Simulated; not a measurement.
Consider Al2Au (space group Fm-3m, No. 225; a = 6.0611 Å; relaxed with 0.1 eV smearing). Axes: x, y, z lie along the cube axes.

Computed with an electronic-structure code, PBE, PAW, cutoff 420 eV, scalar-relativistic without spin-orbit coupling.

The change: a pure shear with ε_xy = ε_yx = 0.0171; the atoms relax in the strained cell.

Problem. How does this affect the stress and energy relative to the base?

Solution. The stress (xx, yy, zz, yz, xz, xy; compression positive) amounts to (-0.1, -0.1, 0.2, 0.0, 0.0, -1.7) GPa; the energy increases by 3.4 meV/atom.

Stability against distortions was not tested.
